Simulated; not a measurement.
A geometry from early in the relaxation of the (211) surface of rock-salt CaO in its 1x1 cell (cut with top plane Ca + O, bottom plane Ca + O), outermost plane spacing 0.99 Å in the ideal cut.

Host crystal: rock-salt CaO, with a band gap (PBE, scalar-relativistic without spin-orbit coupling).

```yaml
crystal:
  lattice:
    - [3.41620, 0.00000, 0.00000]
    - [0.00000, 8.36795, 0.00000]
    - [0.00000, 0.00000, 27.00000]
  atoms:
    - { symbol: Ca, position: [0.50000, 0.31330, 0.30279] }
    - { symbol: O, position: [0.50000, 0.81838, 0.30281] }
    - { symbol: Ca, position: [0.00000, 0.68731, 0.33515] }
    - { symbol: O, position: [0.00000, 0.18527, 0.33583] }
    - { symbol: Ca, position: [0.50000, 0.99785, 0.36764] }
    - { symbol: O, position: [0.50000, 0.49699, 0.36914] }
    - { symbol: Ca, position: [0.00000, 0.33308, 0.40974] }
    - { symbol: O, position: [0.00000, 0.83423, 0.40952] }
    - { symbol: Ca, position: [0.50000, 0.66764, 0.44475] }
    - { symbol: O, position: [0.50000, 0.16599, 0.44471] }
    - { symbol: Ca, position: [0.00000, 0.00038, 0.48174] }
    - { symbol: O, position: [0.00000, 0.50080, 0.48161] }
    - { symbol: Ca, position: [0.50000, 0.33296, 0.51826] }
    - { symbol: O, position: [0.50000, 0.83254, 0.51839] }
    - { symbol: Ca, position: [0.00000, 0.66569, 0.55525] }
    - { symbol: O, position: [0.00000, 0.16734, 0.55529] }
    - { symbol: Ca, position: [0.50000, 0.00026, 0.59026] }
    - { symbol: O, position: [0.50000, 0.49910, 0.59048] }
    - { symbol: Ca, position: [0.00000, 0.33548, 0.63236] }
    - { symbol: O, position: [0.00000, 0.83635, 0.63086] }
    - { symbol: Ca, position: [0.50000, 0.64602, 0.66485] }
    - { symbol: O, position: [0.50000, 0.14806, 0.66417] }
    - { symbol: Ca, position: [0.00000, 0.02004, 0.69721] }
    - { symbol: O, position: [0.00000, 0.51495, 0.69719] }
```

Model: 24-atom slab, Ca12O12, 10.8 Å thick at the start, 8x3x1 mesh, Fermi-Dirac 0.025 eV, dipole correction, one frame; start symmetry kept, larger cells not searched; no spin, no spin-orbit, no U.

Q: Which of the free atoms feel forces over three tenths of the largest in PBE run with an electronic-structure code, and what are they?

A: 

```json
[
 {"atom": "O2", "Fx (eV/Å)": "0.00", "Fy": "-0.15", "Fz": "1.12"},
 {"atom": "O24", "Fx (eV/Å)": "0.00", "Fy": "0.15", "Fz": "-1.12"},
 {"atom": "Ca1", "Fx (eV/Å)": "0.00", "Fy": "-0.08", "Fz": "1.07"},
 {"atom": "Ca23", "Fx (eV/Å)": "0.00", "Fy": "0.08", "Fz": "-1.07"},
 {"atom": "O6", "Fx (eV/Å)": "0.00", "Fy": "-0.80", "Fz": "-0.46"},
 {"atom": "O20", "Fx (eV/Å)": "0.00", "Fy": "0.80", "Fz": "0.46"},
 {"atom": "O4", "Fx (eV/Å)": "0.00", "Fy": "0.65", "Fz": "-0.53"},
 {"atom": "O22", "Fx (eV/Å)": "0.00", "Fy": "-0.65", "Fz": "0.53"},
 {"atom": "Ca5", "Fx (eV/Å)": "0.00", "Fy": "-0.71", "Fz": "-0.41"},
 {"atom": "Ca19", "Fx (eV/Å)": "0.00", "Fy": "0.71", "Fz": "0.41"},
 {"atom": "Ca3", "Fx (eV/Å)": "0.00", "Fy": "0.51", "Fz": "-0.56"},
 {"atom": "Ca21", "Fx (eV/Å)": "0.00", "Fy": "-0.51", "Fz": "0.56"}
]
```
